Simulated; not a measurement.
## Converging the k-point mesh at a smearing width of 0.3 eV: Pt3Ti (P4mm, 4 atoms in the cell)

```
CELL_PARAMETERS angstrom
      3.93960     0.00000     0.00000
      0.00000     3.93960     0.00000
      0.00000     0.00000     3.93960
ATOMIC_POSITIONS crystal
  Ti 0.00000 0.00000 0.01269
  Pt 0.00000 0.50000 0.50000
  Pt 0.50000 0.00000 0.50000
  Pt 0.50000 0.50000 0.00000
```

Method: PBE (plane waves, PAW).

Base settings: basis.ecutwfc = 420 eV; kpoints.mp_grid.grid = 8 8 8; hamiltonian.xc = pbe; hamiltonian.pseudopotentials = {kind: paw} (the program's default PAW files); scf.occupations.method = gaussian; scf.occupations.width = 0.1 eV.

In this ladder: scf.occupations.width = 0.3 eV.

Only quantities that move along the ladder and can be compared are tabulated.

The count of work is k-points × plane waves × bands × iterations; it is no time. 

The starting cell has typed, rounded lattice constants, without a prior relaxation at this level. Its lattice was rescaled by up to half a per cent. One atom was moved a little off its site on purpose. Spin polarisation is off. The program's pressure includes its estimate of the finite-basis (Pulay) stress.

| kpoints.mp_grid.grid | free energy less the last step's (meV/atom) | pressure (GPa) | largest difference of a force vector from the last step's (eV/Å) | count of work / last |
|---|---|---|---|---|
| 3 3 3 | 19.19 | 2.96 | 0.007 | 0.0083 |
| 4 4 4 | -3.86 | 1.42 | 0.017 | 0.025 |
| 5 5 5 | 0.42 | 1.58 | 0.001 | 0.025 |
| 6 6 6 | 0.89 | 1.59 | 0.003 | 0.055 |
| 8 8 8 | -0.40 | 1.68 | 0.002 | 0.10 |
| 9 9 9 | -0.52 | 1.67 | 0.002 | 0.10 |
| 11 11 11 | 0.05 | 1.65 | 0.001 | 0.17 |
| 14 14 14 | -0.03 | 1.67 | 0.000 | 0.40 |
| 16 16 16 | -0.02 | 1.66 | 0.000 | 0.56 |
| 20 20 20 | 0.00 | 1.67 | 0.000 | 1.0 |

Coarsest kpoints.mp_grid.grid that holds the forces within 0.01 eV/Å of the last step, with all finer ones: 5 5 5, at 0.025 of the last step's count of work; the step before is off by 0.017 eV/Å.

Coarsest kpoints.mp_grid.grid that holds the pressure within 0.2 GPa of the last step, with all finer ones: 5 5 5, at 0.025 of the last step's count of work; the step before is off by 0.24 GPa.

Coarsest kpoints.mp_grid.grid that holds the free energy within 1 meV/atom of the last step, with all finer ones: 5 5 5, at 0.025 of the last step's count of work; the step before is off by 3.9 meV/atom.

Keys are those of the program.
